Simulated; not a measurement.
**A computed series for AlP: response to strain**

Consider AlP in the zinc blende structure (space group F-43m, No. 216).

```xyz
2
Lattice="0.0000 2.7537 2.7537 2.7537 0.0000 2.7537 2.7537 2.7537 0.0000" Properties=species:S:1:pos:R:3 pbc="T T T"
P      1.3768     1.3768     1.3768
Al     0.0000     0.0000     0.0000
```

Cartesian axes are those of the cell as printed.

Strains are applied to the cell and any free atomic positions relax; under biaxial strain the out-of-plane vector relaxes too; under stress the whole cell relaxes.

The values are results of DFT with PBE, PAW potentials and a 420 eV plane-wave cutoff, without spin-orbit coupling, earlier PAW set, not measurements.

Notes on the quantities. energy relative to the base: free energy F.

| case | band gap | gap character | space group | energy relative to the base |
|---|---|---|---|---|
| base | 1.63 eV | – | F-43m (No. 216) | 0 meV/atom |
| biaxial strain −2.70 %, plane normal [001], relaxed out of plane | 1.39 eV | indirect, Γ → X | I-4m2 (No. 119) | +13 meV/atom |
| biaxial strain +2.16 %, plane normal [001], relaxed out of plane | 1.41 eV | indirect, Γ → M | I-4m2 (No. 119) | +7.4 meV/atom |
| biaxial strain −3.22 %, plane normal [110], relaxed out of plane | 1.09 eV | indirect, Γ → X | Imm2 (No. 44) | +24 meV/atom |
| biaxial strain −0.87 %, plane normal [110], relaxed out of plane | 1.53 eV | indirect, Γ → X | Imm2 (No. 44) | +1.7 meV/atom |
| biaxial strain +1.80 %, plane normal [111], relaxed out of plane | 1.53 eV | indirect, Γ → F | R3m (No. 160) | +7.5 meV/atom |
| uniaxial strain ε_xx = −5.84 % | 1.14 eV | indirect, Γ → M | I-4m2 (No. 119) | +29 meV/atom |
| uniaxial strain ε_yy = −0.66 % | 1.58 eV | indirect, Γ → M | I-4m2 (No. 119) | +0.4 meV/atom |
| tensor shear ε_yz = −0.69 % | 1.57 eV | indirect, Γ → X | Imm2 (No. 44) | +0.8 meV/atom |
| uniaxial stress, 2 GPa tension along z | 1.55 eV | indirect, Γ → X | I-4m2 (No. 119) | +2.8 meV/atom |

Beyond what the load breaks, stability against distortions was not tested. k-point labels follow each cell's own Brillouin zone.
